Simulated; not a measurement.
**Y, response to strain**

Start from Y in the hcp (Mg type) structure (space group P6_3/mmc, No. 194; a = 3.6524 Å, c = 5.7030 Å; relaxed with 0.1 eV smearing). Axes: x lies along a and z along c of the hexagonal cell.

Strains are applied to the cell and any free atomic positions relax; under biaxial strain the out-of-plane vector relaxes too; under stress the whole cell relaxes.

Level of theory: DFT with PBE, PAW potentials and a 420 eV plane-wave cutoff, no SOC, earlier PAW set.

Notes on the quantities. pressure: mean of the normal stresses, compression positive.

```csv
case,shortest interatomic distance,pressure,space group
base,3.547 Å,0.0 GPa,P6_3/mmc (No. 194)
"biaxial strain −3.02 %, plane normal [001], relaxed out of plane",3.542 Å,1.8 GPa,P6_3/mmc (No. 194)
"biaxial strain −0.72 %, plane normal [001], relaxed out of plane",3.547 Å,0.4 GPa,P6_3/mmc (No. 194)
"biaxial strain +1.21 %, plane normal [001], relaxed out of plane",3.547 Å,…,P6_3/mmc (No. 194)
isotropic strain −5.91 %,3.337 Å,9.6 GPa,P6_3/mmc (No. 194)
isotropic strain −1.40 %,3.497 Å,1.8 GPa,P6_3/mmc (No. 194)
isotropic strain +4.95 %,3.722 Å,-4.6 GPa,P6_3/mmc (No. 194)
isotropic strain +5.32 %,3.735 Å,…,P6_3/mmc (No. 194)
"uniaxial stress, 0.5 GPa compression along z",3.532 Å,–,P6_3/mmc (No. 194)
tensor shear ε_xy = −0.82 %,3.544 Å,0.0 GPa,P2_1/m (No. 11)
```

Complete the table.


- biaxial strain +1.21 %, plane normal [001], relaxed out of plane, pressure: -0.7 GPa
- isotropic strain +5.32 %, pressure: -4.9 GPa

Beyond what the load breaks, stability against distortions was not tested. The final runs are not spin-polarised.
